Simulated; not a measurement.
Base system: CdS in the zinc blende structure (space group F-43m, No. 216; a = 5.8243 Å).

Levels (PAW): PBEsol (420 eV, without spin-orbit coupling); r2SCAN (500 eV, scalar-relativistic without spin-orbit coupling); HSE06 (420 eV, without spin-orbit coupling).

One geometry, relaxed with PBEsol, under each level:

Notes on the quantities. hole mass: degenerate bands, along [100].

| level | band gap | lowest conduction level above the VBM at special points | electron mass | hole mass | pressure |
|---|---|---|---|---|---|
| PBEsol | 1.01 eV | Γ 1.01 eV; L 2.89 eV; X 3.39 eV; K 4.10 eV | 0.11 mₑ (at Γ) | 0.12, 0.75, 0.75 mₑ (at Γ) | 0.0 kbar |
| r2SCAN | 1.61 eV | Γ 1.61 eV; L 3.49 eV; X 3.85 eV; K 4.60 eV | 0.15 mₑ (at Γ) | 0.17, 0.76, 0.76 mₑ (at Γ) | 17.6 kbar |
| HSE06 | 2.17 eV | Γ 2.17 eV; L 4.12 eV; X 4.45 eV | – | – | – |

Single points use the geometry relaxed with PBEsol. Their cutoffs differ, which shifts pressures a little. Masses are band curvatures over ±0.01 Å⁻¹ around the edge. No phonon test of stability was made.
